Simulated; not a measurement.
The starting structures come from a database of crystals and need not be the phases stable at ambient conditions.

By PBEsol, the system below comes out a metal.

Number of open channels a spin (the run has no spin polarisation) at the Fermi level over the two-dimensional zone of Ca (Pm-3m, simple cubic, 1 atom a cell, 42.5 Å³ an atom), current along the normal of (110), in fractions of the in-plane reciprocal vectors; no spin-orbit coupling.

All values below come from PBEsol (plane waves, PAW).

```
|00000099999999999999900000|
|90000099999999999999900000|
|95000009999999999999000005|
|99550000999999999990000559|
|99555000009999999000005559|
|99555500000099900000055559|
|99555550000000000000555559|
|99955550000000000000555599|
|99955555000000000005555599|
|99955555000000000005555599|
|99955555000000000005555599|
|99955550000000000000555599|
|99555550000000000000555559|
|99555500000099900000055559|
|99555000009999999000005559|
|99550000999999999990000559|
|95000009999999999999000005|
|90000099999999999999900000|
|00000099999999999999900000|
|00000099999999999999900000|
```
Scale: ten equal steps from 0 (start of '0') to 2 (end of '9'), in the order '0123456789'; x runs from -0.500 to 0.462, y from -0.500 (bottom) to 0.450 (top).

**Question.** The cell's area is 17.21 Å². Estimate the mean number of channels and the conductance per area of one spin.

**Answer.** Mean 0.96 channels, 42 % of the zone closed; G/A = 3.874 × 10⁻⁵ S × 0.96 / 17.21 Å² = 0.22 × 10¹⁵ S/m².
